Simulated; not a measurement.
# Worked sum: reaction energy

This concerns the reaction energy. Reaction: 2 B (R-3m) + 1/4 Li (bcc) + 3/4 Mg (hcp) → 1/4 LiMg3B8 (Pmmm). The sign is products less reactants.

LiMg3B8 (Pmmm), 24 atoms in the cell, a perfect crystal on lattice vectors that match the other cells'; a model ordering, relaxed: the layered MgB2 structure with a quarter of the Mg replaced by Li in a regular pattern. Conventional cell: a = 3.0546 Å, b = 5.2638 Å, c = 7.0733 Å, α = β = γ = 90.00°.

Setting: static, neutral cells (PAW) whose structures rest at the PBE level. The program runs with its default PAW set. A dispersion term (D3(BJ), or D4 for r2SCAN) was computed beside these levels and is taken off wherever the name lacks it.

Total energies of the cells in eV, at zero smearing width. They compare only within one column; the weights balance every element.

```
cell            atoms  weight           PBE
--------------  -----  ------  ------------
LiMg3B8 (Pmmm)     24      +1  -14449.29201
B (R-3m)           12    −4/3   -1870.97243
Li (bcc)            1      −2    -204.68678
Mg (hcp)            2      −3   -3847.60604
```

PBE: (-14449.29201) − 4/3 × (-1870.97243) − 2 × (-204.68678) − 3 × (-3847.60604) = -2.470 eV; dividing by 8 gives -0.31 eV.

What follows from the PBE value: Per mole of the reaction as written, -0.309 eV × 96.485 = -29.8 kJ.
